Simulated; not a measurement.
We look at the energy of configuration A over configuration B. The value is E(A) − E(B).

Cell A: a stack of composition C18H2Cu36O built on Cu (fcc, Fm-3m) (111), with 36 atoms on that crystal's sites, 57 atoms, hexagonal cell of 7.56 Å (49.5 Å²), symmetry Cm within 0.02 Å, 11.2 Å thick under 17 Å of vacuum, in-plane vectors held at the crystal's, which may strain the added film; planes from bottom to top: C18 | H2O | Cu9 × 4, its two faces unlike (dipole correction applied); spin state with PBE: run without spin, k-point mesh 6×6×1.
```xyz
57
Lattice="7.5593 0.0000 0.0000 3.7796 6.5465 0.0000 0.0000 0.0000 27.7503" Properties=species:S:1:pos:R:3 pbc="T T T"
Cu     5.0423     1.4532    19.5317
Cu     6.3022     6.5441    17.4774
Cu     3.7842     5.0904    15.4329
Cu     8.8254     3.6333    13.3295
Cu     7.5615     1.4522    19.5432
Cu     5.0418    -0.0075    17.4754
Cu     6.3012     5.0907    15.4287
Cu     3.7990     3.6374    13.3749
Cu     2.5234     1.4524    19.5421
Cu     7.5627    -0.0020    17.4782
Cu     8.8213     5.0825    15.4143
Cu     6.2836     3.6345    13.3780
Cu     6.3010     3.6350    19.5443
Cu     3.7774     2.1835    17.4729
Cu     1.2633     0.7241    15.4329
Cu    10.0946     5.8331    13.3840
Cu     8.8223     3.6351    19.5481
Cu     6.3070     2.1840    17.4754
Cu     3.7849     0.7281    15.4384
Cu     5.0417     5.8179    13.3461
Cu     3.7835     3.6350    19.5421
Cu     8.8219     2.1820    17.4773
Cu     6.2986     0.7278    15.4435
Cu     7.5535     5.8341    13.3780
Cu     7.5618     5.8187    19.5443
Cu     5.0430     4.3632    17.4774
Cu     2.5152     2.9122    15.4133
Cu     7.5549     1.4343    13.3840
Cu    10.0823     5.8184    19.5432
Cu     7.5629     4.3623    17.4780
Cu     5.0416     2.9047    15.4384
Cu     2.5291     1.4378    13.3749
Cu     5.0424     5.8175    19.5431
Cu    10.0806     4.3621    17.4773
Cu     7.5684     2.9123    15.4143
Cu     5.0429     1.4528    13.3585
C      2.4900     4.3820     8.3900
C      3.7509     3.6539     8.4079
C      1.2297     2.1991     8.3900
C      2.4907     1.4712     8.4079
C     -0.0298     0.0172     8.4167
C      5.0096     5.8364     8.4150
C      5.0102     4.3819     8.4139
C      6.2694     3.6547     8.4035
C      3.7506     2.1990     8.4128
C      5.0096     1.4720     8.4189
C      2.4899     0.0166     8.4139
C      7.5289     5.8362     8.4035
C      7.5281     4.3823     8.3824
C      8.7874     3.6553     8.3652
C      6.2687     2.1999     8.4126
C      7.5281     1.4716     8.4093
C      5.0088     0.0177     8.4126
C     10.0488     5.8377     8.4093
O      8.7201     3.6941    11.2179
H      9.4751     4.1545    10.8042
H      8.6989     2.8101    10.8042
```

Cell B: a stack of composition C18H2Cu36O built on Cu (fcc, Fm-3m) (111), with 36 atoms on that crystal's sites, 57 atoms, hexagonal cell of 7.56 Å (49.5 Å²), symmetry Cm within 0.02 Å, 12.4 Å thick under 17 Å of vacuum, in-plane vectors held at the crystal's, which may strain the added film; planes from bottom to top: H2O | C18 | Cu9 × 4, its two faces unlike (dipole correction applied), in three parts (water, carbon sheet, copper) with no bond between them, 3.1 Å apart at the widest; spin state with PBE: run without spin, k-point mesh 6×6×1.
```
Cu36C18H2O
1.0
    7.55926     0.00000     0.00000
    3.77963     6.54651     0.00000
    0.00000     0.00000    28.98541
Cu C O H
36 18 1 2
Cartesian
  5.00291   1.47591  20.96406
  6.26240   6.56793  18.89699
  3.74191   5.11329  16.85107
  8.77984   3.65964  14.79907
  7.52260   1.47592  20.96390
  5.00243   0.02136  18.89682
  6.26172   5.11347  16.85147
  3.74064   3.65971  14.79833
  2.48309   1.47593  20.96423
  7.52232   0.02132  18.89673
  8.78147   5.11339  16.85117
  6.26013   3.65964  14.79985
  6.26276   3.65809  20.96408
  3.74258   2.20356  18.89695
  1.22235   0.74927  16.85107
 10.03992   5.84200  14.79994
  8.78248   3.65811  20.96411
  6.26235   2.20360  18.89682
  3.74186   0.74932  16.85089
  5.00040   5.84170  14.79969
  3.74298   3.65813  20.96423
  8.78223   2.20356  18.89683
  6.26160   0.74920  16.85145
  7.51999   5.84177  14.79985
  7.52264   5.84026  20.96408
  5.00247   4.38566  18.89699
  2.48216   2.93126  16.85044
  7.51990   1.47719  14.79994
 10.04238   5.84030  20.96390
  7.52230   4.38568  18.89698
  5.00163   2.93130  16.85089
  2.48055   1.47716  14.79833
  5.00284   5.84029  20.96408
 10.04203   4.38560  18.89683
  7.52167   2.93135  16.85117
  5.00050   1.47730  14.79900
  2.45306   4.40300  11.74407
  3.71264   3.67516  11.74658
  1.19305   2.22060  11.74407
  2.45316   1.49369  11.74658
 -0.06689   0.03862  11.74122
  4.97241   5.85786  11.74343
  4.97182   4.40276  11.74252
  6.23178   3.67557  11.74351
  3.71225   2.22107  11.74514
  4.97160   1.49399  11.74413
  2.45264   0.03941  11.74252
  7.49201   5.85836  11.74351
  7.49190   4.40323  11.74217
  8.75178   3.67584  11.74586
  6.23161   2.22115  11.74158
  7.49216   1.49365  11.74315
  4.97186   0.03920  11.74158
 10.01180   5.85779  11.74315
 10.00354   2.95313   8.52214
  9.89104   3.89948   8.70464
  9.12773   2.57739   8.70464
```

All numbers come from an electronic-structure code, plane waves with PAW, the program's default PAW set, cutoff 420 eV, 500 eV for r2SCAN. The structures are at rest with PBE+D3(BJ), within the held lattices; other levels are single points on them. Neutral cells; Fermi-Dirac smearing of at most 0.10 eV in the solids, energies taken to zero width. The lattices are those relaxed with PBE+D3(BJ) or held as stated, so at other levels the solids can be strained, which adds to the spread. Larger cells are relaxed from a start prepared with the learned potential CHGNet, on a coarser mesh till forces fall under 0.03 eV/Å, which some starts already meet. A dispersion term (D3(BJ), or D4 for r2SCAN) was computed beside these levels and is taken off wherever the name lacks it. The PAW files were made for PBE and serve at the other functionals too. Space groups of crystals are read within 0.01 Å. No zero-point or thermal terms. No structure search was made; lower ones may exist. The d electrons get no Hubbard U. No correction for cell size. Cell A has symmetry Cm within 0.02 Å and got no random move, so less symmetric positions, which may lie lower, weren't tried. Cell B has symmetry Cm within 0.02 Å and got no random move, so less symmetric positions, which may lie lower, weren't tried.

Levels: PBE, PBE+D3(BJ), RPBE, r2SCAN, r2SCAN+D4.

Question: Say for each level which of the two is the more stable.

Answer: A: PBE (-0.42), RPBE (-0.76); B: PBE+D3(BJ) (0.87), r2SCAN+D4 (0.52); too close to call: r2SCAN (0.01) (values in eV; within 0.05 eV of zero counts as too close to call). The levels shown span 1.63 eV, from RPBE (-0.76) to PBE+D3(BJ) (0.87). They disagree on the sign.
